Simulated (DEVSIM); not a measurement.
Structure: Ni/Ta2O5/p-In0.53Ga0.47As capacitor, at 400 K.

| layer (left to right) | material | thickness (nm) | Na (cm⁻³) |
|---|---|---|---|
| 1 | Ta2O5 | 3.80 | - |
| 2 | In0.53Ga0.47As | 13000 | 1.8e15 |

Metal gate on the left, work function 5.1 eV. Fixed charge at the semiconductor interface 0 cm⁻² (in units of +e); no interface traps.

Constants are typed, rounded textbook-type inputs, not results; the design itself was drawn at random and stands for no fabricated device. Values at 300 K; Nc and Nv go as T^1.5, mobilities as T to minus their exponent, the gap by Varshni's rule with the affinity fixed.

| parameter | Ta2O5 | In0.53Ga0.47As |
|---|---|---|
| gap (eV) | 4.4 | 0.74 |
| affinity (eV) | 3.3 | 4.51 |
| permittivity | 24 | 13.9 |
| Nc (cm⁻³) | - | 2.1e17 |
| Nv (cm⁻³) | - | 7.7e18 |
| Varshni α (eV/K) | - | 0.00035 |
| Varshni β (K) | - | 190 |

DEVSIM, 1D Poisson equation in equilibrium, Boltzmann statistics, complete ionisation; no quantum confinement or tunnelling. Metal contacts follow the ideal Schottky-Mott rule: no Fermi-level pinning, no interface dipoles.

Question: Tabulate band edges, carrier densities and field at 0.3 V on the gate.

Answer: Energies count from the Fermi level of the right contact; mesh points crowd at the junctions.

```
x (μm)    Ec (eV)  Ev (eV)  n (cm⁻³)  p (cm⁻³)  field (V/cm)
--------  -------  -------  --------  --------  ------------
0.000       1.500   -2.900     < 1e2     < 1e2          3600
0.001168    1.500   -2.900     < 1e2     < 1e2          3600
0.002664    1.501   -2.899     < 1e2     < 1e2          3600
0.003800    0.291   -0.418    6.9e13    6.4e13          5300
0.006313    0.293   -0.416    6.6e13    6.7e13          6200
0.01151     0.296   -0.413    6.0e13    7.4e13          6100
0.02333     0.303   -0.406    4.9e13    9.0e13          5800
0.06815     0.327   -0.383    2.5e13    1.8e14          4800
0.1608      0.362   -0.347    8.8e12    5.1e14          3000
0.3716      0.397   -0.312    3.2e12    1.4e15           720
0.8934      0.406   -0.303    2.5e12    1.8e15            11
2.823       0.406   -0.303    2.5e12    1.8e15           ≈ 0
6.504       0.406   -0.303    2.5e12    1.8e15           ≈ 0
10.31       0.406   -0.303    2.5e12    1.8e15           ≈ 0
12.15       0.406   -0.303    2.5e12    1.8e15           ≈ 0
12.64       0.406   -0.303    2.5e12    1.8e15           ≈ 0
12.85       0.406   -0.303    2.5e12    1.8e15           ≈ 0
12.94       0.406   -0.303    2.5e12    1.8e15           ≈ 0
12.98       0.406   -0.303    2.5e12    1.8e15           ≈ 0
13.00       0.406   -0.303    2.5e12    1.8e15           ≈ 0
13.00       0.406   -0.303    2.5e12    1.8e15           ≈ 0
13.00       0.406   -0.303    2.5e12    1.8e15           ≈ 0
```
